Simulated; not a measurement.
Here is the system:

```
ZnAu
1.0
    3.11298     0.00000     0.00000
    0.00000     3.11298     0.00000
    0.00000     0.00000     3.15931
Zn Au
1 1
Direct
  0.50000   0.50000   0.50000
  0.00000   0.00000   0.00000
```

No spin polarisation.

All numbers come from DFT with PBEsol, PAW potentials and a 420 eV plane-wave cutoff, no spin-orbit coupling. Γ-centred 18×18×18 mesh, Fermi–Dirac width 0.1 eV.

Predict the band gap, space group and in-plane stress.

The band gap is zero. The space group is P4/mmm (No. 123) and the mean in-plane stress (compression positive) comes out as +0.1 GPa.

The cells carry an imposed strain or load. Whether these cells are dynamically stable was not tested. The cell was made from ZnAu in the CsCl type structure (space group Pm-3m, No. 221) by this change: biaxial strain −0.50 %, plane normal [001], relaxed out of plane.
